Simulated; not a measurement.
Take BN in the wurtzite structure (space group P6_3mc, No. 186; a = 2.541 Å, c = 4.203 Å) as the base. Axes: x lies along a and z along c of the hexagonal cell.

Level of theory: PBEsol, no SOC.

It is then changed as follows: every lattice vector is shortened by 1.20 %; the atoms relax in the strained cell.

Q: Predict the stress tensor and what it implies for the stiffness.

A: Stress of the strained cell less that of the base (GPa, compression positive):
```
  14.81    0.00    0.00
   0.00   14.81    0.00
   0.00    0.00   15.12
```

Then B = −ΔP/(ΔV/V₀) with ΔV/V₀ = -0.0356 gives secant stiffness values (nonlinear terms included at this strain): B (at held cell shape, above the free-shape value) ≈ 419 GPa.

As a check, the harmonic strain energy −½ V₀ Δσ:ε is 9.8 meV/atom; the computed energy rise is 9.5 meV/atom.

No phonon test of stability was made.
